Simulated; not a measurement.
## Ag interstitial in zinc-blende ZnSe

Computed with PBE, PAW (plane waves to 420 eV). The supercell holds 64 host sites (2×2×2 repeats of a cell of 8 atoms), with a 2×2×2 shifted k-point sampling for the final energies. Site at the start: void with 4Se nearest. Finite-size correction: monopole term and site-potential alignment. Dielectric constants: PBE linear response of the host. Host gap at this level: 1.15 eV. These values are not converged in cell size to better than tenths of an eV. PBE underestimates the host's gap, which shifts levels and can delocalise carriers. Spin–orbit coupling is left out. Each state is the lowest found from its start.

The name describes the start; the neighbours show where the atoms ended.

Charges with a result: +1, 0. Others weren't obtained, and one of them could lie lower, also by skipping a charge.

| charge | moment (μB) | largest move off a lattice site (Å) | neighbours of the last Ag atom of the defect at the end (Å) | image correction with alignment (eV) |
|---|---|---|---|---|
| +1 | not spin-polarised | 0.20 | Se 2.63, Se 2.63, Se 2.63, Se 2.63 | 0.37 |
| 0* | quenched | 0.20 | Se 2.65, Se 2.65, Se 2.65, Se 2.65 | – |

* At this level the carrier isn't localised at the defect: at charge 0 electrons occupy the conduction band. Such a state is shallow or no state of the defect, and this cell gives it no level.

Starting moments that weren't kept: charge 0 began with 1 μB and ended with 0.0.

Not the lowest form: the same atoms on another site or from another start ended lower, by 0.12 eV at charge +1.
